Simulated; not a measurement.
The starting geometry for a relaxation of the (001) surface of tetragonal PbTiO3 in its 1x1 cell (cut with top plane O, bottom plane Ti), an ideal cut not yet relaxed (the real face may reconstruct), with unlike faces, outermost plane spacing 0.93 Å in the ideal cut.

Host crystal: tetragonal PbTiO3, with a band gap (PBE, scalar-relativistic without spin-orbit coupling). The cell is PBE's own (a 3.84 Å, c 4.78 Å): this functional stretches PbTiO3 far too much along c, and the slab keeps that strong polar distortion.

```xyz
15
Lattice="3.8390 0.0000 0.0000 0.0000 3.8390 0.0000 0.0000 0.0000 29.0000" Properties=species:S:1:pos:R:3 pbc="T T T"
Ti     1.9195     1.9195     8.1985
O      0.0000     1.9195     8.7301
O      1.9195     0.0000     8.7301
Pb     0.0000     0.0000    10.3073
O      1.9195     1.9195    11.2395
Ti     1.9195     1.9195    12.9795
O      0.0000     1.9195    13.5110
O      1.9195     0.0000    13.5110
Pb     0.0000     0.0000    15.0883
O      1.9195     1.9195    16.0205
Ti     1.9195     1.9195    17.7605
O      0.0000     1.9195    18.2920
O      1.9195     0.0000    18.2920
Pb     0.0000     0.0000    19.8692
O      1.9195     1.9195    20.8015
```

Model: 15-atom slab, O9Pb3Ti3, 12.6 Å thick at the start, 7x7x1 mesh, Fermi-Dirac 0.025 eV, dipole correction, one frame; symmetry of the start imposed; no spin, no spin-orbit, no U.

**Question.** Which of the free atoms feel forces over three tenths of the largest in PBE, and what are they?

**Answer.** 

```json
[
 {"atom": "Ti1", "Fx (eV/Å)": "0.00", "Fy": "0.00", "Fz": "1.74"},
 {"atom": "Pb14", "Fx (eV/Å)": "0.00", "Fy": "0.00", "Fz": "1.43"},
 {"atom": "O15", "Fx (eV/Å)": "0.00", "Fy": "0.00", "Fz": "-1.21"},
 {"atom": "Ti11", "Fx (eV/Å)": "0.00", "Fy": "0.00", "Fz": "1.15"},
 {"atom": "O2", "Fx (eV/Å)": "0.00", "Fy": "0.00", "Fz": "-1.09"},
 {"atom": "O3", "Fx (eV/Å)": "0.00", "Fy": "0.00", "Fz": "-1.09"},
 {"atom": "Ti6", "Fx (eV/Å)": "0.00", "Fy": "0.00", "Fz": "0.84"},
 {"atom": "O10", "Fx (eV/Å)": "0.00", "Fy": "0.00", "Fz": "-0.76"},
 {"atom": "O5", "Fx (eV/Å)": "0.00", "Fy": "0.00", "Fz": "-0.61"},
 {"atom": "Pb4", "Fx (eV/Å)": "0.00", "Fy": "0.00", "Fz": "0.56"},
 {"atom": "Pb9", "Fx (eV/Å)": "0.00", "Fy": "0.00", "Fz": "0.56"}
]
```
